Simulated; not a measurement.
Start of a relaxation of (Si,Ti)O2 alloy cell Ti3O16Si5 (hypothetical, built by mixing Si and Ti on the cation sites of the polar orthorhombic Pca2_1 structure), prepared with a machine-learned potential:

```yaml
crystal:
  lattice:
    - [5.21581, 0.00665, 0.00429]
    - [0.01437, 8.65917, -0.03983]
    - [0.00202, -0.02192, 4.66819]
  atoms:
    - { symbol: Si, position: [0.60492, 0.36713, 0.28889] }
    - { symbol: Ti, position: [0.57907, 0.88345, 0.31057] }
    - { symbol: Si, position: [0.90136, 0.36957, 0.78514] }
    - { symbol: Ti, position: [0.93866, 0.87853, 0.80233] }
    - { symbol: Si, position: [0.40148, 0.13808, 0.78464] }
    - { symbol: Ti, position: [0.42289, 0.61241, 0.80870] }
    - { symbol: Si, position: [0.10400, 0.13740, 0.28290] }
    - { symbol: Si, position: [0.08815, 0.60960, 0.30764] }
    - { symbol: O, position: [0.85769, 0.48365, 0.11755] }
    - { symbol: O, position: [0.88315, 0.00514, 0.14073] }
    - { symbol: O, position: [0.64232, 0.47212, 0.61167] }
    - { symbol: O, position: [0.62598, 0.00647, 0.64327] }
    - { symbol: O, position: [0.15033, 0.02697, 0.60158] }
    - { symbol: O, position: [0.11148, 0.49988, 0.62466] }
    - { symbol: O, position: [0.35514, 0.02811, 0.10072] }
    - { symbol: O, position: [0.36390, 0.49676, 0.15765] }
    - { symbol: O, position: [0.37452, 0.24441, 0.45430] }
    - { symbol: O, position: [0.34152, 0.73283, 0.46859] }
    - { symbol: O, position: [0.13156, 0.24745, 0.95143] }
    - { symbol: O, position: [0.12246, 0.72338, 0.99785] }
    - { symbol: O, position: [0.63298, 0.26233, 0.95629] }
    - { symbol: O, position: [0.62685, 0.76790, 0.95953] }
    - { symbol: O, position: [0.87274, 0.25795, 0.45395] }
    - { symbol: O, position: [0.86685, 0.74848, 0.46144] }
```

These are PBE (plane waves to 420 eV, PAW) values and carry that method's errors. Spin–orbit coupling is left out; the runs are not spin-polarised. Its k-point mesh 4×2×4, Fermi–Dirac width 0.01 eV.

Held fixed: nothing of the cell; free forces relaxed under 0.03 eV/Å.

What does it relax into, and how much energy is released?

The energy falls by 0.036 eV, and the end has space group P1, as the start already had.

```yaml
crystal:
  lattice:
    - [5.21290, 0.00958, -0.00576]
    - [0.01930, 8.66231, -0.04923]
    - [-0.00699, -0.02696, 4.67131]
  atoms:
    - { symbol: Si, position: [0.60290, 0.36763, 0.28708] }
    - { symbol: Ti, position: [0.57990, 0.88321, 0.31150] }
    - { symbol: Si, position: [0.90195, 0.37074, 0.78446] }
    - { symbol: Ti, position: [0.94410, 0.87791, 0.80499] }
    - { symbol: Si, position: [0.40175, 0.13705, 0.78167] }
    - { symbol: Ti, position: [0.42714, 0.61413, 0.81113] }
    - { symbol: Si, position: [0.10237, 0.13632, 0.28031] }
    - { symbol: Si, position: [0.08845, 0.61108, 0.31182] }
    - { symbol: O, position: [0.85628, 0.48460, 0.11621] }
    - { symbol: O, position: [0.87784, 0.00436, 0.14069] }
    - { symbol: O, position: [0.64153, 0.47268, 0.60960] }
    - { symbol: O, position: [0.63017, 0.00535, 0.64212] }
    - { symbol: O, position: [0.15190, 0.02575, 0.59608] }
    - { symbol: O, position: [0.11268, 0.50096, 0.62599] }
    - { symbol: O, position: [0.35267, 0.02623, 0.09431] }
    - { symbol: O, position: [0.36124, 0.49780, 0.15561] }
    - { symbol: O, position: [0.37544, 0.24317, 0.45186] }
    - { symbol: O, position: [0.33974, 0.73227, 0.47750] }
    - { symbol: O, position: [0.12821, 0.24655, 0.94965] }
    - { symbol: O, position: [0.12399, 0.72495, 0.00378] }
    - { symbol: O, position: [0.62972, 0.26246, 0.95595] }
    - { symbol: O, position: [0.63235, 0.76735, 0.96429] }
    - { symbol: O, position: [0.87391, 0.25849, 0.45177] }
    - { symbol: O, position: [0.86378, 0.74896, 0.46365] }
```
